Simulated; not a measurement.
**Formation enthalpy of TiO₂ (columbite type, a high-pressure phase; Pbcn, No. 60) at several levels of theory**

No measured value is used here. The values are static-lattice energies at 0 K against hcp Ti and O₂ gas, with no zero-point or thermal term and no fitted correction.

```
level (code)           value (eV/atom)
---------------------  ---------------
LDA                    -3.406
PBE                    -3.021
PBEsol                 -3.120
PBE-D3(BJ)             -3.062
PBE-D4                 -3.158
r²SCAN                 -3.325
r²SCAN-D4              -3.386
r²SCAN+rVV10           -3.387
```

LDA, PBE, PBEsol, PBE-D3(BJ), PBE-D4, r²SCAN, r²SCAN-D4, r²SCAN+rVV10: the relaxation could not lower the start's symmetry, so the cell can be a saddle point above a distorted one. Each level is taken at its own relaxed cell. The program's density-functional and Hartree–Fock values are scalar-relativistic unless marked +SOC, with PAW data made under PBE.

The program is a code for electronic structure.
